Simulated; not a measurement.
## Lu: response to strain

The reference is Lu in the hcp (Mg type) structure (space group P6_3/mmc, No. 194; a = 3.506 Å, c = 5.482 Å; relaxed with 0.1 eV smearing). Axes: x lies along a and z along c of the hexagonal cell.

Strains are applied to the cell and any free atomic positions relax.

Level of theory: PBE, no spin-orbit coupling.

Notes on the quantities. energy relative to the base: free energy F.

```tsv
uniaxial strain ε_zz (%)	energy relative to the base (meV/atom)
0	0.0
0.5	0.2
1	0.8
1.5	1.8
2	3.2
2.5	?
3	6.9
```

### Question
Fit ΔE = Aε² + Bε³ (ε in %) to the rows shown and predict the withheld row.

### Answer
Least squares on the printed values gives A = 0.847 and B = -0.027 meV/atom (largest residual 0.0 meV/atom); this predicts 4.9 meV/atom, and the run gives 4.9 meV/atom, in agreement.

No phonon test of stability was made.
